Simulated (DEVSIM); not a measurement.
Structure: Cr/ZrO2/n-Ge capacitor, at 300 K.

| layer (left to right) | material | thickness (nm) | Nd (cm⁻³) |
|---|---|---|---|
| 1 | ZrO2 | 21.0 | - |
| 2 | Ge | 1400 | 1.7e17 |

Metal gate on the left, work function 4.5 eV. Fixed charge at the semiconductor interface -2.2e10 cm⁻² (in units of +e); no interface traps.

The device is made up for the run: typed textbook-type constants, with dimensions and the other settings drawn at random. Values at 300 K; Nc and Nv go as T^1.5, mobilities as T to minus their exponent, the gap by Varshni's rule with the affinity fixed.

```
parameter         ZrO2        Ge
----------------  ----  --------
gap (eV)           5.7     0.664
affinity (eV)      2.6         4
permittivity        25        16
Nc (cm⁻³)            -   1.04e19
Nv (cm⁻³)            -      6e18
Varshni α (eV/K)     -  0.000477
Varshni β (K)        -       235
```

Simulated with DEVSIM: 1D Poisson equation in equilibrium, Boltzmann statistics, complete ionisation; no quantum confinement or tunnelling. Metal contacts follow the ideal Schottky-Mott rule: no Fermi-level pinning, no interface dipoles.

The temperature was swept, all else fixed.

```tsv
temperature (K)	threshold voltage (band bending 2φF) (V)	flat-band voltage (V)	minimum of the low-frequency capacitance (μF/cm²)
250	-0.30	0.42	0.180
300	-0.25	0.40	0.197
350	-0.19	0.37	0.219
400	-0.13	0.35	0.251
450	-0.07	0.32	0.295
500	-0.01	0.29	0.359
```

From the first row to the last the threshold voltage (band bending 2φF) goes from -0.30 to -0.01. From the first row to the last the flat-band voltage goes from 0.42 to 0.29.
